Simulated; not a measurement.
## GaN tubes

Level of theory: PBE (plane waves to 420 eV, PAW). Each body is periodic along its axis alone, with about 11 Å of vacuum beside it. Hypothetical models, rolled from the flat sheet. Each keeps the symmetry and the number of atoms per repeat of its start, while the repeat's length was relaxed. Lower forms weren't sought.

| body | diameter (Å) | x = 1/diameter² | energy over the flat sheet (meV/atom) |
|---|---|---|---|
| (4,0) | 4.42 | 0.0512 | 257 |
| (5,0) | 5.35 | 0.0349 | 161 |
| (3,3) | 5.42 | 0.0340 | 138 |
| (6,0) | 6.32 | 0.0250 | 110 |
| (4,4) | 7.17 | 0.0195 | withheld |
| (7,0) | 7.31 | 0.0187 | 80 |
| (6,6) | 10.68 | 0.0088 | 35 |
| (8,8) | 14.21 | 0.0050 | 20 |

Problem. Fit a straight line in x to the 7 rows given and predict the withheld one.

Solution. Bending a plate to a radius R costs an energy that goes as 1/R². Least squares through the means (x̄ = 0.0254, ȳ = 114.4) gives y = -12 + 4980 x, which misses the given rows by 19 meV/atom at most. At x = 0.0195 it predicts 85 meV/atom. The calculation gives 78 meV/atom, so the line is off by +7 meV/atom.
